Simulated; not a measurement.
Base system: KNbO3 in the cubic perovskite structure (space group Pm-3m, No. 221; a = 4.0266 Å).

Level of theory: PBE (plane waves to 420 eV, PAW, spin-orbit coupling left out), earlier PAW set.

For the base:

- Band gap = 1.53 eV
- Smallest direct gap = 2.19 eV

The change: a hydrostatic pressure of 100 GPa.

How does this affect the band gap?

The band gap goes up by 0.534 eV, from 1.53 eV to 2.07 eV.

Estimate the effect on the smallest direct gap.

The smallest direct gap grows by 0.11 eV to 2.30 eV.

Load acts through the strain it causes; cell and atoms are relaxed under it. Stability against distortions was not tested. No other phases were tried under pressure. Many cubic perovskites are stable only at high temperature; tilts and polar distortions were not tested. This is not the structure that KNbO3 has at room temperature and ambient pressure.

The program is an electronic-structure code.
